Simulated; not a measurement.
## Response to strain in InP

Base system: InP in the zinc blende structure (space group F-43m, No. 216).

InP has the cubic space group F-43m (No. 216), the zinc blende structure, Pearson symbol cF8. Conventional cell: a = b = c = 5.8269 Å, α = β = γ = 90.00°. In on 4a is coordinated by 4 P at 2.523 Å (tetrahedral). P on 4d sees 4 In at 2.523 Å (tetrahedral). (Neighbours: up to the widest gap in distance over summed covalent radii, below 1.35, at either atom; cation-cation and far metal-metal contacts left out.)
(The calculation used a cell of 2 atoms; values per cell refer to that cell.)

Strains are applied to the cell and any free atomic positions relax.

Calculations: LDA, PAW, 420 eV (spin-orbit coupling left out).

Candidates:
(a) isotropic strain −0.50 %
(b) isotropic strain +1.00 %
(c) isotropic strain +3.00 %

Notes on the quantities. energy relative to the base: free energy F.

### Question
Order them by energy relative to the base, lowest first.

### Answer
(a) isotropic strain −0.50 % (+1.3 meV/atom), (b) isotropic strain +1.00 % (+4.8 meV/atom), (c) isotropic strain +3.00 % (+40 meV/atom)

Semilocal Kohn–Sham gaps tend to fall short of experiment. Stability against distortions was not tested.
